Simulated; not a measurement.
Data:

End structure of the (100) surface of silicon, ideal bulk-terminated 1x1 (bottom of the slab: dihydride, held):

```
CELL_PARAMETERS angstrom
      3.86787     0.00000     0.00000
      0.00000     3.86787     0.00000
      0.00000     0.00000    27.00000
ATOMIC_POSITIONS crystal
  Si 0.50000 0.00000 0.34028
  Si 0.50000 0.50000 0.39093
  Si 0.00000 0.50000 0.44143
  Si 0.00000 0.00000 0.49201
  Si 0.50000 0.00000 0.54261
  Si 0.50000 0.50000 0.59282
  Si 0.00000 0.50000 0.64322
  Si 0.00000 0.00000 0.69340
  H  0.79395 0.00000 0.30519
  H  0.20605 0.00000 0.30519
```

Slab: 10 atoms, 10.5 Å thick at the start with caps and adatoms (thin: gaps and levels are the slab's own); k 7x7x1, smearing 0.025 eV, dipole-corrected; single point; on the structure that PBE left under its start's symmetry; no spin (in PBE a spin-polarised start ends no clearly lower), no spin-orbit, no U. The slab shows no gap on its mesh. In PBE it lies 0.86 eV a 1x1 cell over the lowest computed structure of the same composition (c(4x2) alternately buckled dimers).

Question: Give the work function of the top face at the level r2SCAN, at the PBE geometry.

Answer: 5.55 eV
